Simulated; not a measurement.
Consider HfS2 in the CdI2 type structure (space group P-3m1, No. 164; layered, stacked along the Cartesian z axis).

```xyz
3
Lattice="3.6057 0.0000 0.0000 -1.8028 3.1226 0.0000 0.0000 0.0000 5.7676" Properties=species:S:1:pos:R:3 pbc="T T T"
Hf     0.0000     0.0000     0.0000
S      0.0000     2.0817     1.4564
S      1.8028     1.0409     4.3112
```

Cartesian axes are those of the cell as printed.

Calculations: unnamed code, PBE-D3(BJ), PAW, cutoff 420 eV, no SOC.

Strains are applied to the cell and any free atomic positions relax.

One change was made to it. Results:

The smallest direct gap decreases by 0.05 eV (1.81 eV → 1.76 eV); the energy rises by 2.1 meV/atom.

Question: Name the change that was made.
(A) uniaxial strain ε_xx = +2.50 %
(B) uniaxial strain ε_xx = +1.50 %
(C) uniaxial strain ε_xx = −3.00 %
(D) uniaxial strain ε_xx = −0.50 %
(E) uniaxial strain ε_xx = −2.00 %

Answer: B, uniaxial strain ε_xx = +1.50 %. For comparison, the energy relative to the base in the other runs: uniaxial strain ε_xx = −0.50 % gives +0.2 meV/atom; uniaxial strain ε_xx = −2.00 % gives +4.1 meV/atom; uniaxial strain ε_xx = −3.00 % gives +9.3 meV/atom; uniaxial strain ε_xx = +2.50 % gives +5.8 meV/atom.

Spin-orbit coupling, missing from the scalar runs, can matter with Hf. Whether these cells are dynamically stable was not tested.
